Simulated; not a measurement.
System: Hg (R-3m, No. 166). Method: r²SCAN (plane waves, PAW).

Input:

Input:
```yaml
crystal:
  lattice:
    - [2.2915646189, -1.9727810271, -0.2189753184]
    - [2.2915646189, 1.9727810271, -0.2189753184]
    - [0.8910485892, 0.0, 2.8977777668]
  atoms:
    - { symbol: Hg, position: [0.0, 0.0, 0.0] }
basis:
  ecutwfc: 560
  ecutrho_ratio: 4
  xc_grid: 3
kpoints:
  mp_grid: { grid: [20, 20, 20] }
hamiltonian:
  xc: r2scan
  dispersion: none
  pseudopotentials: { kind: paw }
scf:
  occupations: { method: fermi_dirac, width: 0.05 }
  convergence: { dr2_threshold: 0.0000000001 }
output:
  forces: false
  stress: true
  eigenvalues: true
```

Excerpt of the program's output:

```
Crystal: 1 atoms, lattice volume = 26.970 Å³
Basis set: ecut = 560 eV, 811 PW (Γ), exchange–correlation on 72×72×72 points (27 copies of the dense FFT grid, shifted against one another)
Bands: 14, of which v1, the nominal top of the filled ones, is band 10 counted from 1 (9 counted from 0)
Symmetry: 12 space group operations
Space group: R-3m (ITA 166), of the structure as read, at distance tolerance 3.0e-5 Å
k-points: 781 of 8000
Functional: x = r2scan, c = r2scan; τ floored in thin density (d = 2e-4 eV/Å³)
SCF iter   1: F=—  HF=-13827.828181 eV  |F-HF|=—  |Δ(HF+E_count)|=         —  Δρ=8.14e-3  dr2=1.75e-2  dr2_τ=2.31e-3
SCF iter   2: F=—  HF=-13827.824517 eV  |F-HF|=—  |Δ(HF+E_count)|=   3.66e-3  Δρ=4.11e-3  dr2=4.47e-3  dr2_τ=4.02e-4
  ...
SCF iter   5: F=—  HF=-13827.823485 eV  |F-HF|=—  |Δ(HF+E_count)|=   1.60e-6  Δρ=4.82e-6  dr2=1.93e-9  dr2_τ=9.85e-10
SCF iter   6: F=-13827.823485 eV  HF=-13827.823485 eV  |F-HF|=7.09e-11  |Δ(HF+E_count)|=   5.06e-9  Δρ=6.32e-7  dr2=5.98e-11  dr2_τ=2.32e-11
SCF 1 converged in 6 iterations: F = -13827.823485 eV  dr2 = 5.98e-11
SCF converged after 6 iterations
Free energy (F): -13827.823485 eV
Internal energy: -13827.821089 eV  (E = F + TS)
E sigma→0 (E₀):  -13827.822287 eV
Fermi energy:    12.433559 eV
--- Stress (GPa, compression-positive) ---
       -0.005395      -0.000000      -0.004146
        0.000000       0.003832       0.000000
       -0.004146       0.000000       0.001969
  P = ⅓ Tr σ = 0.0001 GPa (0.001 kbar)
```

The PAW data were made under PBE.

Note: this is α-mercury's cell as relaxed with r²SCAN, without dispersion or spin–orbit coupling. It is clearly larger than the measured cell and differs from it in shape. The relaxation could not lower the start's symmetry, so the cell can be a saddle point above a distorted one.
